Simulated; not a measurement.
Base system: VBiO4 (space group I4_1/a, No. 88; a = 5.166 Å, c = 11.779 Å).

(Cell as relaxed with PBE.)

Levels (PAW, earlier PAW set): PBE (420 eV, no SOC); r2SCAN (500 eV, spin-orbit coupling left out).

Each level relaxes its own structure.

| quantity | PBE | r2SCAN |
|---|---|---|
| volume per atom | 13.10 Å³ | ? |
| lattice parameter a | 5.166 Å | ? |
| lattice parameter c | 11.779 Å | ? |
| band gap | 2.26 eV | ? |
| gap character | indirect, Γ–X (71 % along) → N | ? |

What does r2SCAN give?


- volume per atom, r2SCAN: 12.70 Å³
- lattice parameter a, r2SCAN: 5.121 Å
- lattice parameter c, r2SCAN: 11.623 Å
- band gap, r2SCAN: 2.48 eV
- gap character, r2SCAN: indirect, Γ–X (71 % along) → N

PBE's volume per atom lies 0.40 Å³ above r2SCAN's (3.1 %); PBE's lattice parameter a lies 0.045 Å above r2SCAN's (0.9 %); PBE's lattice parameter c lies 0.156 Å above r2SCAN's (1.3 %); PBE's band gap lies 0.22 eV below r2SCAN's; the two agree on the gap character. Neither level is exact; r2SCAN is the comparison here, not a measurement.

Spin-orbit coupling, missing from the scalar runs, can matter with Bi. Stability against distortions was not tested. Starting moments died away, wholly or in part, for the base; another magnetic solution may exist. The final runs are not spin-polarised.
